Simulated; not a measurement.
# How the volume per atom of 2HA TaS₂ (model structure) moves with the method

No measured value is used here.

```
level (code)         value (Å³/atom)
-------------------  ---------------
LDA                   17.83
PBE                   22.52
PBEsol                18.92
PBE-D3(BJ)                …
PBE-D4                    …
rVV10                 19.81
```

### Question
What belongs in the gaps?

### Answer

- PBE-D3(BJ), value (Å³/atom): 18.46
- PBE-D4, value (Å³/atom): 18.96

Density-functional levels without +SOC have no spin–orbit coupling. K meshes differ between the levels. The program's density-functional and Hartree–Fock values are scalar-relativistic unless marked +SOC, with PAW data made under PBE.

A model structure was made by putting elements into a prototype or built by hand; it is no filed structure, need not be a known phase, and can be a saddle point held by its symmetry.
